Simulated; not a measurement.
A geometry from early in the relaxation of the (100) surface of cubic SrTiO3 (a phase of room or higher temperature, not the 0 K ground state) in its 1x1 cell (cut with top plane 2 O + Ti, bottom plane 2 O + Ti).

```yaml
crystal:
  lattice:
    - [3.93679, 0.00000, 0.00000]
    - [0.00000, 3.93679, 0.00000]
    - [0.00000, 0.00000, 27.00000]
  atoms:
    - { symbol: O, position: [0.00000, 0.50000, 0.35373] }
    - { symbol: O, position: [0.50000, 0.00000, 0.35373] }
    - { symbol: Ti, position: [0.50000, 0.50000, 0.35667] }
    - { symbol: O, position: [0.50000, 0.50000, 0.42769] }
    - { symbol: Sr, position: [0.00000, 0.00000, 0.41985] }
    - { symbol: O, position: [0.00000, 0.50000, 0.50000] }
    - { symbol: O, position: [0.50000, 0.00000, 0.50000] }
    - { symbol: Ti, position: [0.50000, 0.50000, 0.50000] }
    - { symbol: O, position: [0.50000, 0.50000, 0.57231] }
    - { symbol: Sr, position: [0.00000, 0.00000, 0.58015] }
    - { symbol: O, position: [0.00000, 0.50000, 0.64627] }
    - { symbol: O, position: [0.50000, 0.00000, 0.64627] }
    - { symbol: Ti, position: [0.50000, 0.50000, 0.64333] }
```

Set-up: 13 atoms, O8Sr2Ti3, 7.9 Å thick at the start (thin: gaps and levels are the slab's own); mesh 6x6x1; 0.025 eV smearing; dipole correction on; one frame; held to the start's symmetry, so lower structures may exist; no spin, no spin-orbit, no U.

**Question.** Which of the free atoms feel forces over three tenths of the largest in PBE, and what are they?

**Answer.** 

```csv
atom,Fx (eV/Å),Fy,Fz
O4,0.00,0.00,-1.91
O9,0.00,0.00,1.91
Ti3,0.00,0.00,1.23
Ti13,0.00,0.00,-1.23
Sr5,0.00,0.00,0.72
Sr10,0.00,0.00,-0.72
```
